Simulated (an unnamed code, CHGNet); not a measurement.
SrSnO₃ (I4/mcm, No. 140, 10 atoms in the cell; start mp-12867; a measured phase of this formula has another space group): properties by level of theory

```json
[
 {"level (code)": "CHGNet-r²SCAN", "lattice parameter a (Å)": "5.683", "c axis length (Å)": "8.246"},
 {"level (code)": "PBE (unnamed code)", "lattice parameter a (Å)": "?", "c axis length (Å)": "8.336"},
 {"level (code)": "PBEsol (unnamed code)", "lattice parameter a (Å)": "5.660", "c axis length (Å)": "8.241"},
 {"level (code)": "r²SCAN (unnamed code)", "lattice parameter a (Å)": "5.674", "c axis length (Å)": "?"},
 {"level (code)": "r²SCAN+rVV10 (unnamed code)", "lattice parameter a (Å)": "?", "c axis length (Å)": "?"}
]
```

### Question
Fill in the missing entries.

### Answer

- PBE (unnamed code), lattice parameter a (Å): 5.735
- r²SCAN (unnamed code), c axis length (Å): 8.223
- r²SCAN+rVV10 (unnamed code), lattice parameter a (Å): 5.655
- r²SCAN+rVV10 (unnamed code), c axis length (Å): 8.206

Caveats: the relaxation could not lower the start's symmetry, so the cell can be a saddle point above a distorted one at every level listed. The unnamed code's density-functional and Hartree–Fock values are scalar-relativistic unless marked +SOC, with PAW data made under PBE.

Computed values are for the static lattice.

A start named mp-… is a Materials Project structure, which need not be a measured phase.
